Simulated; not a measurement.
Si (diamond structure, its symmetry lowered to Imma by the stress), PBEsol with spin-orbit coupling, rigid bands: Condition of this run: uniaxial stress along [110] of 2 GPa (compression positive) (the target of the relaxation). band gap 0.33 eV, N_c = 2.04e19 cm⁻³ and N_v = 7.94e18 cm⁻³ at 300 K, conductivity masses along y (a = (-0.02, 2.70, 2.73) Å; b = (2.70, -0.02, 2.73) Å; c = (2.68, 2.68, 0.00) Å) of 0.334 mₑ (electrons) and 0.263 mₑ (holes). Take k_BT = 0.02585 eV.

Question: A film of it is 5 nm thick, with its normal along y. Estimate the confinement energies in an infinite well.

Answer: ħ²π²/(2m t²) = 0.376 eV·nm²/(m/mₑ × t²) gives 45.0 meV for electrons and 57.2 meV for holes, so the gap would widen to about 0.43 eV. Finite barriers and nonparabolic bands lower this, and with several valleys or bands the heaviest mass along the normal sets the lowest level, not this average.

Question: What thermal injection velocity √(2k_BT/πm) limits a ballistic channel along y?

Answer: 9.31e6 cm/s for electrons and 1.05e7 cm/s for holes, a ratio of √(m_h/m_e) = 0.887, for dilute carriers.

Question: Find the intrinsic carrier density and the intrinsic Fermi level.

Answer: n_i = √(N_c N_v) exp(−E_g/2k_BT) = 1.27e19 × exp(−6.38) = 2.2e16 cm⁻³. The level lies (k_BT/2) ln(N_v/N_c) = -12 meV from mid-gap (positive towards the conduction band). Each 0.1 eV added to the gap lowers n_i by a factor of 6.9.

Rigid, parabolic bands with the computed gap, which PBEsol puts far below silicon's real one, so the real n_i is orders of magnitude lower; masses take one relaxation time for all states.
